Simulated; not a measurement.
Base system: Pt in the fcc (Cu type) structure (space group Fm-3m, No. 225; relaxed with 0.1 eV smearing).

```yaml
crystal:
  lattice:
    - [0.00000, 1.98603, 1.98603]
    - [1.98603, 0.00000, 1.98603]
    - [1.98603, 1.98603, 0.00000]
  atoms:
    - { symbol: Pt, position: [0.00000, 0.00000, 0.00000] }
```

Cartesian axes are those of the cell as printed.

All numbers come from PBE/PAW, spin-orbit coupling left out.

It is then changed as follows: uniaxial strain ε_zz = +2.50 %, all other strain components held at zero, atoms relaxed at fixed cell.

### Question
Predict the stress tensor and what it implies for the stiffness.

### Answer
Stress of the strained cell less that of the base (GPa, compression positive):
```
   -4.9     0.0     0.0
    0.0    -4.9     0.0
    0.0     0.0    -7.1
```

Then −Δσ_ii/ε with ε = 0.0250 gives secant stiffness values (nonlinear terms included at this strain): C33 ≈ 283 GPa, C13 ≈ 196 GPa and C23 ≈ 196 GPa.

As a check, the harmonic strain energy −½ V₀ Δσ:ε is 8.6 meV/atom; the computed energy rise is 8.9 meV/atom.

Whether these cells are dynamically stable was not tested. The final runs are not spin-polarised. Pt lies near a magnetic instability that expansion can trigger; it was not tested.
